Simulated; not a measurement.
# Response to strain in HfO2

The reference is HfO2 in the fluorite structure (space group Fm-3m, No. 225).

```xyz
3
Lattice="0.0000 2.5491 2.5491 2.5491 0.0000 2.5491 2.5491 2.5491 0.0000" Properties=species:S:1:pos:R:3 pbc="T T T"
Hf     0.0000     0.0000     0.0000
O      1.2745     1.2745     1.2745
O      3.8236     3.8236     3.8236
```

Cartesian axes are those of the cell as printed.

Strains are applied to the cell and any free atomic positions relax; under biaxial strain the out-of-plane vector relaxes too.

Levels (PAW, earlier PAW set): PBE (420 eV, no spin-orbit coupling); r2SCAN (500 eV, no SOC).

The base cell above is that of PBE; each level relaxes its own structures.

| case | shift of the gap caused by the change, PBE | shift of the gap caused by the change, r2SCAN |
|---|---|---|
| biaxial strain −0.55 %, plane normal [001], relaxed out of plane | -0.01 eV | -0.01 eV |
| biaxial strain +1.57 %, plane normal [001], relaxed out of plane | -0.22 eV | -0.24 eV |
| isotropic strain −1.98 % | +0.14 eV | +0.16 eV |
| isotropic strain −1.37 % | +0.10 eV | +0.11 eV |
| isotropic strain −0.69 % | +0.05 eV | +0.06 eV |
| isotropic strain +0.81 % | -0.06 eV | -0.07 eV |
| isotropic strain +5.35 % | -0.41 eV | -0.44 eV |
| uniaxial strain ε_xx = −4.68 % | -0.45 eV | -0.45 eV |
| uniaxial strain ε_zz = +4.03 % | -0.41 eV | -0.42 eV |
| strain tensor (xx, yy, zz, yz, xz, xy) = (−0.98, +1.63, −0.68, −1.15, −0.44, +0.31) % | -0.16 eV | -0.15 eV |
| tensor shear ε_xz = +3.77 % | +0.01 eV | +0.01 eV |
| tensor shear ε_xz = −0.71 % | 0.00 eV | 0.00 eV |

The two levels differ by at most about 0.04 eV. Near ties aside, they put the cases in the same order.

Spin-orbit coupling, missing from the scalar runs, can matter with Hf. Stability against distortions was not tested. This is not the structure that HfO2 has at room temperature and ambient pressure.
